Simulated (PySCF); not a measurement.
PySCF 2.14.0, TPSSH/def2-svpd, df: [SiH].[SiH], 4 atoms. The geometry is a generated start, not checked to be a minimum at this level.

```
Item                           Value
-------------------  ---------------
task                          energy
method                         tpssh
basis                      def2-svpd
two-electron scheme  density fitting
mol.max_memory               3000 MB
mf.max_cycle                     100
mf.conv_tol          1e-09 (default)
mf.grids.level           3 (default)
basis functions                   64
grid points                    57976
```

```xyz
4

Si     0.5115     0.9671    -0.4242
Si    -0.5283    -1.0242    -0.4458
H      1.6988     0.6398     0.4409
H     -1.6820    -0.5827     0.4291
```

With the defaults (mf.DIIS = CDIIS, mf.diis = true, mf.diis_space = 8, mf.damp = 0, mf.diis_start_cycle = 1, newton = off, mf.init_guess = minao, mf.level_shift = 0) it converges in 12 Fock builds. One run each on 2 threads, 1 BLAS thread, with these changes:
- mf.diis = false, mf.damp = 0.7, mf.diis_start_cycle = 999
- mf.diis_space = 20
- mf.init_guess = sap
- mf.DIIS = EDIIS
- mf.diis = false
- mf.DIIS = ADIIS
- newton = Hessian by the SCF's own integrals
- mf.level_shift = 0.3 Hartree
- mf.diis_space = 5

Task: Name the settings that don't reach the solution of the defaults.

Result: No convergence: mf.DIIS = EDIIS; mf.diis = false (the run ends without SCF convergence in 100 cycles). The rest reach the solution of the defaults.

```tsv
setting	Fock builds	end
the defaults	12	same solution
mf.diis_space = 20	12	same solution
mf.diis_space = 5	12	same solution
mf.init_guess = sap	13	same solution
mf.DIIS = ADIIS	17	same solution
newton = Hessian by the SCF's own integrals	20	same solution
mf.diis = false, mf.damp = 0.7, mf.diis_start_cycle = 999	26	same solution
mf.level_shift = 0.3 Hartree	36	same solution
mf.DIIS = EDIIS	101	no convergence
mf.diis = false	101	no convergence
```

Under newton the count holds the products with the orbital Hessian.
